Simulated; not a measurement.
## Effect of x(Sn) = 0.75, 8 atoms, Pm-3m on PbTe

Take PbTe in the rock salt structure (space group Fm-3m, No. 225; a = 6.4424 Å) as the base.

The other end (x = 1) is SnTe in the rock salt structure (space group Fm-3m, No. 225): 31.09 Å³/atom, gap 0.16 eV.

Perturbation: Sn replaces 75.0 % of the Pb, ordered in a cell of 8 atoms (starting symmetry Pm-3m) and fully relaxed.

Computed with PBEsol (PAW; 420 eV plane waves; no spin-orbit coupling), earlier PAW set. k-mesh 8×8×8 (Γ-centred); smearing 0.05 eV (Fermi–Dirac), for the changed cell.

```json
[
 {"quantity": "volume per atom", "base": "33.42 Å³", "changed": "31.72 Å³", "shift": "-1.70 Å³"},
 {"quantity": "density", "base": "8.32 g/cm³", "changed": "7.03 g/cm³", "shift": "-1.29 g/cm³"},
 {"quantity": "shortest interatomic distance", "base": "3.221 Å", "changed": "3.166 Å", "shift": "-0.0556 Å"},
 {"quantity": "band gap", "base": "0.65 eV", "changed": "zero", "shift": "–"},
 {"quantity": "mixing energy (to 0.01 eV only: unlike meshes or grids)", "base": "–", "changed": "+0.01 eV/atom", "shift": "–"},
 {"quantity": "deviation of the volume from the linear (Vegard-type) interpolation", "base": "–", "changed": "+0.1 %", "shift": "–"},
 {"quantity": "mean first-shell distances", "base": "–", "changed": "Pb–Te 3.166 Å (end compound 3.221 Å), Sn–Te 3.166 Å (end compound 3.144 Å)", "shift": "–"}
]
```

Final structure:

```yaml
crystal:
  lattice:
    - [6.33109, 0.00000, 0.00000]
    - [0.00000, 6.33109, 0.00000]
    - [0.00000, 0.00000, 6.33109]
  atoms:
    - { symbol: Te, position: [0.00000, 0.50000, 0.50000] }
    - { symbol: Te, position: [0.50000, 0.50000, 0.00000] }
    - { symbol: Te, position: [0.00000, 0.00000, 0.00000] }
    - { symbol: Te, position: [0.50000, 0.00000, 0.50000] }
    - { symbol: Sn, position: [0.50000, 0.00000, 0.00000] }
    - { symbol: Sn, position: [0.00000, 0.00000, 0.50000] }
    - { symbol: Pb, position: [0.50000, 0.50000, 0.50000] }
    - { symbol: Sn, position: [0.00000, 0.50000, 0.00000] }
```

These are small ordered cells, not random alloys; other orderings at the same x differ. With Pb and Te present, leaving out spin-orbit coupling can change the band edges. No phonon test of stability was made. The final runs are not spin-polarised. A zero or small gap of Sn3PbTe4 and SnTe can be the functional's error rather than a property of the material.
